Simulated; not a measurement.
MgO: response to strain

Base system: MgO in the rock salt structure (space group Fm-3m, No. 225).

```
CELL_PARAMETERS angstrom
      0.00000     2.07958     2.07958
      2.07958     0.00000     2.07958
      2.07958     2.07958     0.00000
ATOMIC_POSITIONS crystal
  Mg 0.00000 0.00000 0.00000
  O  0.50000 0.50000 0.50000
```

Cartesian axes are those of the cell as printed.

Strains are applied to the cell and any free atomic positions relax.

Method: plane-wave PAW DFT at the LDA level (unnamed code 420 eV), scalar-relativistic without spin-orbit coupling.

Candidates:
(a) uniaxial strain ε_zz = −0.50 %
(b) uniaxial strain ε_zz = −1.00 %
(c) uniaxial strain ε_zz = −3.00 %
(d) uniaxial strain ε_zz = +2.00 %

Notes on the quantities. energy relative to the base: free energy F.

Q: Order them by energy relative to the base, highest first.

A: (c) uniaxial strain ε_zz = −3.00 % (+9.3 meV/atom), (d) uniaxial strain ε_zz = +2.00 % (+3.4 meV/atom), (b) uniaxial strain ε_zz = −1.00 % (+1.0 meV/atom), (a) uniaxial strain ε_zz = −0.50 % (+0.2 meV/atom)

No phonon test of stability was made.
